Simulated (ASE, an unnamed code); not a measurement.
A thermal frame of CaF2 (fluorite type), cell Ca32F64, started from the crystal [in the CHGNet run: it stayed crystalline; mean temperature 290 K (target 300 K); density 3.00 g/cm³, volume +6 % from the start crystal's], from MD with the machine-learned potential CHGNet 0.3.0 in ASE at 300 K. DFT level: PBE (plane waves, PAW; the unnamed code).

```yaml
plane_wave_cutoff: 420 eV
k-points: Γ only
Fermi-Dirac width: 0.026 eV
spin: not polarised; no spin-orbit coupling
```

A check of the k-sampling: on the last frame of the same run a denser mesh moved the PBE forces by 0.001 eV/Å rms, the static pressure by -0.02 GPa and the free energy by -1 meV/atom.

```yaml
crystal:
  lattice:
    - [11.14157, 0.00000, 0.00000]
    - [0.00000, 11.14157, 0.00000]
    - [0.00000, 0.00000, 11.14157]
  atoms:
    - { symbol: Ca, position: [0.97821, 0.02911, 0.99529] }
    - { symbol: F, position: [0.12037, 0.41519, 0.36776] }
    - { symbol: F, position: [0.11934, 0.16696, 0.36309] }
    - { symbol: Ca, position: [0.98466, 0.26725, 0.25438] }
    - { symbol: F, position: [0.11995, 0.13797, 0.11704] }
    - { symbol: F, position: [0.09802, 0.38468, 0.11978] }
    - { symbol: Ca, position: [0.24349, 0.01742, 0.24561] }
    - { symbol: F, position: [0.34388, 0.40747, 0.11573] }
    - { symbol: F, position: [0.36785, 0.13787, 0.13647] }
    - { symbol: Ca, position: [0.22419, 0.25176, 0.98628] }
    - { symbol: F, position: [0.36109, 0.14206, 0.38193] }
    - { symbol: F, position: [0.37432, 0.38091, 0.38444] }
    - { symbol: Ca, position: [0.98993, 0.03221, 0.50718] }
    - { symbol: F, position: [0.10524, 0.37735, 0.86392] }
    - { symbol: F, position: [0.10768, 0.13421, 0.86170] }
    - { symbol: Ca, position: [0.98290, 0.27628, 0.74884] }
    - { symbol: F, position: [0.12058, 0.13699, 0.60785] }
    - { symbol: F, position: [0.09960, 0.39404, 0.62830] }
    - { symbol: Ca, position: [0.23879, 0.01729, 0.73974] }
    - { symbol: F, position: [0.32949, 0.39756, 0.61056] }
    - { symbol: F, position: [0.35396, 0.14666, 0.62178] }
    - { symbol: Ca, position: [0.22870, 0.27914, 0.48957] }
    - { symbol: F, position: [0.35668, 0.12745, 0.87828] }
    - { symbol: F, position: [0.34258, 0.37708, 0.85147] }
    - { symbol: Ca, position: [0.00282, 0.51853, 0.98207] }
    - { symbol: F, position: [0.12203, 0.90439, 0.38334] }
    - { symbol: F, position: [0.13440, 0.67246, 0.36107] }
    - { symbol: Ca, position: [0.99826, 0.77583, 0.25101] }
    - { symbol: F, position: [0.12289, 0.62955, 0.10708] }
    - { symbol: F, position: [0.11445, 0.88786, 0.12891] }
    - { symbol: Ca, position: [0.23948, 0.52330, 0.24223] }
    - { symbol: F, position: [0.36063, 0.89562, 0.11839] }
    - { symbol: F, position: [0.37203, 0.65545, 0.13831] }
    - { symbol: Ca, position: [0.24033, 0.77017, 0.99959] }
    - { symbol: F, position: [0.36470, 0.64749, 0.37698] }
    - { symbol: F, position: [0.36306, 0.90501, 0.36501] }
    - { symbol: Ca, position: [0.00307, 0.54581, 0.49688] }
    - { symbol: F, position: [0.11249, 0.89487, 0.88591] }
    - { symbol: F, position: [0.10460, 0.63068, 0.85608] }
    - { symbol: Ca, position: [0.98271, 0.77587, 0.76272] }
    - { symbol: F, position: [0.12933, 0.64202, 0.61945] }
    - { symbol: F, position: [0.10587, 0.89532, 0.63068] }
    - { symbol: Ca, position: [0.24774, 0.50868, 0.74566] }
    - { symbol: F, position: [0.35247, 0.88534, 0.62941] }
    - { symbol: F, position: [0.36302, 0.64666, 0.63447] }
    - { symbol: Ca, position: [0.23382, 0.78068, 0.50482] }
    - { symbol: F, position: [0.35444, 0.63245, 0.89251] }
    - { symbol: F, position: [0.35775, 0.88408, 0.86107] }
    - { symbol: Ca, position: [0.48289, 0.01856, 0.01120] }
    - { symbol: F, position: [0.62438, 0.39777, 0.36108] }
    - { symbol: F, position: [0.61259, 0.14575, 0.38048] }
    - { symbol: Ca, position: [0.49719, 0.26852, 0.25552] }
    - { symbol: F, position: [0.61520, 0.14196, 0.12954] }
    - { symbol: F, position: [0.59746, 0.37709, 0.11514] }
    - { symbol: Ca, position: [0.74596, 0.02590, 0.25746] }
    - { symbol: F, position: [0.84530, 0.39060, 0.12832] }
    - { symbol: F, position: [0.86467, 0.14986, 0.12435] }
    - { symbol: Ca, position: [0.72622, 0.26917, 0.00372] }
    - { symbol: F, position: [0.85928, 0.16207, 0.38087] }
    - { symbol: F, position: [0.86637, 0.41081, 0.36826] }
    - { symbol: Ca, position: [0.47940, 0.02854, 0.49276] }
    - { symbol: F, position: [0.59720, 0.39996, 0.86148] }
    - { symbol: F, position: [0.60744, 0.15349, 0.88123] }
    - { symbol: Ca, position: [0.48334, 0.25939, 0.74308] }
    - { symbol: F, position: [0.61069, 0.16498, 0.62176] }
    - { symbol: F, position: [0.59539, 0.39852, 0.60844] }
    - { symbol: Ca, position: [0.73180, 0.01802, 0.74185] }
    - { symbol: F, position: [0.83854, 0.40865, 0.62898] }
    - { symbol: F, position: [0.87162, 0.14781, 0.63434] }
    - { symbol: Ca, position: [0.74029, 0.27924, 0.50101] }
    - { symbol: F, position: [0.84575, 0.13246, 0.87620] }
    - { symbol: F, position: [0.86715, 0.42029, 0.84833] }
    - { symbol: Ca, position: [0.49112, 0.52251, 0.00207] }
    - { symbol: F, position: [0.61099, 0.89858, 0.39214] }
    - { symbol: F, position: [0.62180, 0.65550, 0.38518] }
    - { symbol: Ca, position: [0.49506, 0.77503, 0.27396] }
    - { symbol: F, position: [0.62546, 0.65015, 0.11780] }
    - { symbol: F, position: [0.61355, 0.88908, 0.12714] }
    - { symbol: Ca, position: [0.74758, 0.53566, 0.25200] }
    - { symbol: F, position: [0.85932, 0.90562, 0.12753] }
    - { symbol: F, position: [0.87999, 0.64274, 0.15156] }
    - { symbol: Ca, position: [0.73714, 0.78088, 0.01062] }
    - { symbol: F, position: [0.86035, 0.65349, 0.39505] }
    - { symbol: F, position: [0.86795, 0.91666, 0.36970] }
    - { symbol: Ca, position: [0.47891, 0.51702, 0.49255] }
    - { symbol: F, position: [0.61596, 0.90512, 0.88988] }
    - { symbol: F, position: [0.59694, 0.65848, 0.87999] }
    - { symbol: Ca, position: [0.48049, 0.76832, 0.75680] }
    - { symbol: F, position: [0.60432, 0.65466, 0.63453] }
    - { symbol: F, position: [0.60157, 0.90925, 0.64213] }
    - { symbol: Ca, position: [0.72868, 0.53260, 0.75383] }
    - { symbol: F, position: [0.86324, 0.88894, 0.62437] }
    - { symbol: F, position: [0.85894, 0.63756, 0.64204] }
    - { symbol: Ca, position: [0.73803, 0.77699, 0.51145] }
    - { symbol: F, position: [0.85179, 0.64434, 0.90229] }
    - { symbol: F, position: [0.86714, 0.88435, 0.87166] }
```

Forces from the machine-learned potential CHGNet 0.3.0 on some atoms (eV/Å):

```csv
atom,Fx Fy Fz
Ca4,-0.129 0.892 -0.611
Ca13,-0.057 -0.522 -0.407
Ca16,-0.367 0.096 -0.327
Ca25,-0.810 -0.361 0.560
Ca37,-0.536 -0.831 0.239
F38,-0.081 -0.201 -0.162
F41,-0.472 0.217 -0.337
Ca49,0.421 -0.049 -0.405
Ca64,-0.101 0.546 0.339
Ca79,-0.065 -0.555 0.140
```

Task: Give the DFT forces on the same atoms (eV/Å), the static pressure (no kinetic part), the Kohn-Sham gap at the supercell's Γ point.

Result: 
```tsv
atom	Fx Fy Fz
Ca4	-0.149 1.117 -0.750
Ca13	-0.038 -0.573 -0.443
Ca16	-0.418 0.211 -0.374
Ca25	-0.915 -0.398 0.636
Ca37	-0.635 -1.015 0.282
F38	-0.123 -0.201 -0.198
F41	-0.487 0.303 -0.397
Ca49	0.478 -0.065 -0.466
Ca64	-0.116 0.664 0.419
Ca79	-0.010 -0.701 0.152
```
- static pressure (no kinetic part): -0.43 GPa
- Kohn-Sham gap at the supercell's Γ point: 6.25 eV
